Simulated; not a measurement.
This input is the reference run, BAs in the zinc blende structure (space group F-43m, No. 216), computed with Kohn–Sham DFT with the PBEsol functional, run with PAW and 420 eV plane waves, scalar-relativistic without spin-orbit coupling:

Input:
```yaml
crystal:
  lattice:
    - [0, 2.3839462802, 2.3839462802]
    - [2.3839462802, 0, 2.3839462802]
    - [2.3839462802, 2.3839462802, 0]
  atoms:
    - { symbol: B, position: [0, 0, 0] }
    - { symbol: As, position: [0.25, 0.25, 0.25] }
basis: { ecutwfc: 420, ecutrho_ratio: 4, xc_grid: 2, fft_grid_basis: typed }
kpoints: { mp_grid: { grid: [12, 12, 12] } }
hamiltonian:
  xc: pbesol
  dispersion: none
  pseudopotentials: { kind: paw }
scf: { occupations: { method: fermi_dirac, width: 0.05 }, convergence: { dr2_threshold: 0.0000000002 } }
output: { forces: true, stress: true }
checkpoint: { write: state.ck, write_every: 1000 }
```

Problem. Write the input for this change: uniaxial strain ε_zz = +2.00 %, all other strain components held at zero, atoms relaxed at fixed cell.

Solution. 
Input:
```yaml
crystal:
  lattice:
    - [0, 2.3839462802, 2.4316252058]
    - [2.3839462802, 0, 2.4316252058]
    - [2.3839462802, 2.3839462802, 0]
  atoms:
    - { symbol: B, position: [0, 0, 0] }
    - { symbol: As, position: [0.25, 0.25, 0.25] }
basis: { ecutwfc: 420, ecutrho_ratio: 4, xc_grid: 2, fft_grid_basis: typed }
kpoints: { mp_grid: { grid: [12, 12, 12] } }
hamiltonian:
  xc: pbesol
  dispersion: none
  pseudopotentials: { kind: paw }
scf: { occupations: { method: fermi_dirac, width: 0.05 }, convergence: { dr2_threshold: 0.0000000002 } }
relax: { f_tol: 0.005, max_steps: 50 }
output: { forces: true, stress: true }
checkpoint: { write: state.ck, write_every: 1000 }
```
This is the input that was run.

No phonon test of stability was made.
